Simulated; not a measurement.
Starting structure for Li on the 1x1 (10-10) surface of wurtzite AlN (cut with top plane Al + N), one in a 2x1 cell, started at the site 'hollow Al-Al-N-N'.

Host crystal: wurtzite AlN, with a band gap (PBE, scalar-relativistic without spin-orbit coupling).

```xyz
33
Lattice="6.2605 0.0000 0.0000 0.0000 5.0182 0.0000 0.0000 0.0000 28.5000" Properties=species:S:1:pos:R:3 pbc="T T T"
Al     1.5651     5.1306     9.9986
Al     4.6954     5.1306     9.9986
N      1.5651     1.8725     9.7801
N      4.6954     1.8725     9.7801
Al     0.0000     2.4583    10.5517
Al     3.1303     2.4583    10.5517
N      0.0000     4.3731    10.6282
N      3.1303     4.3731    10.6282
Al     0.0000     5.0106    12.4874
Al     3.1303     5.0106    12.4874
N      0.0000     1.8946    12.4474
N      3.1303     1.8946    12.4474
Al     1.5651     2.4809    13.3250
Al     4.6954     2.4809    13.3250
N      1.5651     4.3993    13.3470
N      4.6954     4.3993    13.3470
Al     1.5651     4.9900    15.1750
Al     4.6954     4.9900    15.1750
N      1.5651     1.8903    15.1530
N      4.6954     1.8903    15.1530
Al     0.0000     2.5016    16.0126
Al     3.1303     2.5016    16.0126
N      0.0000     4.4037    16.0526
N      3.1303     4.4037    16.0526
Al     0.0000     4.9673    17.9483
Al     3.1303     4.9673    17.9483
N      0.0000     1.8640    17.8718
N      3.1303     1.8640    17.8718
Al     1.5651     2.6215    18.5014
Al     4.6954     2.6215    18.5014
N      1.5651     4.3816    18.7199
N      4.6954     4.3816    18.7199
Li     0.2149     3.4157    20.5199
```

Method: PBE (plane waves to 420 eV, PAW).

Slab: 33 atoms, 8.9 Å thick at the start under the adsorbate (thin: gaps and levels are the slab's own); k 3x4x1, smearing 0.01 eV, dipole-corrected; 16 atoms held, the rest relaxed; no symmetry held; spin-polarised, no spin-orbit, no U, no dispersion correction. Held atoms (counted from 1): 1, 2, 3, 4, 5, 6, 7, 8, 9, 10, 11, 12, 13, 14, 15, 16.

Q: Which atoms move most when this structure relaxes, how far, and what energy is gained?

A: the energy falls by 0.98 eV. The run ends with a moment of 1.0 μB a cell. At the end it is bonded to Al + 2 N. In PBE it is, or lies within 0.03 eV of, the lowest of the starts that converged. Moves over a fifth of the largest (Å, atoms counted from 1):

```json
[
 {"atom": "Li33", "Δx": "-0.20", "Δy": "1.08", "Δz": "-0.30"}
]
```

Path of the relaxation:

```
step  E − E_final (eV)
----  ----------------
1                0.976
2                0.655
3                0.379
4                0.190
5                0.071
6                0.017
7                0.004
9                0.000
```
